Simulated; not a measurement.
SrTiO$_{3}$ under load (space group P4/mmm), PBEsol with spin-orbit coupling, rigid bands run with an electronic-structure code. Condition of this run: biaxial stress xx = yy = 1 GPa (compression positive) (the target of the relaxation). Band gap 1.84 eV, N_c = 5.27e19 cm⁻³ and N_v = 2.01e20 cm⁻³ at 300 K, conductivity masses along x (a = (3.88, 0.00, 0.00) Å; b = (0.00, 3.88, 0.00) Å; c = (0.00, 0.00, 3.90) Å) of 0.672 mₑ (electrons) and 1.74 mₑ (holes). Take k_BT = 0.02585 eV.

Task: What built-in voltage has an abrupt junction with N_A = 1e16 and N_D = 1e18 cm⁻³, all dopants ionised?

Result: V_bi = E_g/e − (k_BT/e) ln(N_c N_v/(N_A N_D)) = 1.84 − 0.02585 × 13.87 = 1.48 V, for the computed gap.

Task: What thermal injection velocity √(2k_BT/πm) limits a ballistic channel along the direction named?

Result: 6.56e6 cm/s for electrons and 4.08e6 cm/s for holes, a ratio of √(m_h/m_e) = 1.61, for dilute carriers.

Task: A film of it is 3 nm thick, with its normal along the direction named. Estimate the confinement energies in an infinite well.

Result: ħ²π²/(2m t²) = 0.376 eV·nm²/(m/mₑ × t²) gives 62.2 meV for electrons and 24.0 meV for holes, so the gap would widen to about 1.93 eV. Finite barriers and nonparabolic bands lower this, and with several valleys or bands the heaviest mass along the normal sets the lowest level, not this average.

Rigid bands with the computed gap; masses take one relaxation time for all states.
